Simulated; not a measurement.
Pair distribution function (B-N) of BN (zinc blende), cell B108N108, with the crystal as the starting point, held near 2 GPa [in the run: it stayed crystalline; mean temperature 295 K (target 300 K); density 3.46 g/cm³; Γ point only, which a denser mesh shifts by -0.1 GPa in pressure and 0.00 eV/Å in forces], from MD at 295 K. Computed with PBE (plane waves, PAW). Volume per atom 5.96 Å³, mean pressure 1.9 GPa.

(r (Å), g(r)): (0.90, 0.00); (0.94, 0.00); (0.98, 0.00); (1.02, 0.00); (1.06, 0.00); (1.10, 0.00); (1.14, 0.00); (1.18, 0.00); (1.22, 0.00); (1.26, 0.00); (1.30, 0.00); (1.34, 0.00); (1.38, 0.00); (1.42, 0.00); (1.46, 0.20); (1.50, 3.06); (1.54, 12.6); (1.58, 15.1); (1.62, 6.30); (1.66, 1.11); (1.70, 0.09); (1.74, 0.00); (1.78, 0.00); (1.82, 0.00); (1.86, 0.00); (1.90, 0.00); (1.94, 0.00); (1.98, 0.00); (2.02, 0.00); (2.06, 0.00); (2.10, 0.00); (2.14, 0.00); (2.18, 0.00); (2.22, 0.00); (2.26, 0.00); (2.30, 0.00); (2.34, 0.00); (2.38, 0.00); (2.42, 0.00); (2.46, 0.00); (2.50, 0.00); (2.54, 0.00); (2.58, 0.00); (2.62, 0.00); (2.66, 0.00); (2.70, 0.00); (2.74, 0.00); (2.78, 0.00); (2.82, 0.00); (2.86, 0.09); (2.90, 0.83); (2.94, 4.05); (2.98, 9.27); (3.02, 10.2); (3.06, 5.46); (3.10, 1.37); (3.14, 0.16); (3.18, 0.01); (3.22, 0.00); (3.26, 0.00); (3.30, 0.00); (3.34, 0.00); (3.38, 0.00); (3.42, 0.00); (3.46, 0.00); (3.50, 0.00); (3.54, 0.00); (3.58, 0.00); (3.62, 0.00); (3.66, 0.00); (3.70, 0.00); (3.74, 0.00); (3.78, 0.01); (3.82, 0.12); (3.86, 0.95); (3.90, 3.52); (3.94, 6.12); (3.98, 5.03); (4.02, 2.04); (4.06, 0.40); (4.10, 0.04); (4.14, 0.00); (4.18, 0.00); (4.22, 0.00); (4.26, 0.00); (4.30, 0.00); (4.34, 0.00); (4.38, 0.00); (4.42, 0.00); (4.46, 0.00)

Problem. From these data, give where the first shell ends and the number of neighbours in it.

Solution. g is nil from 1.8 to 2.8 Å, so any cut there serves; 4.0 N round each B and 4.0 B round each N in the shell, from n = 4πρ∫r²g(r)dr, with ρ the number density of the neighbours' element alone (half that of all atoms).
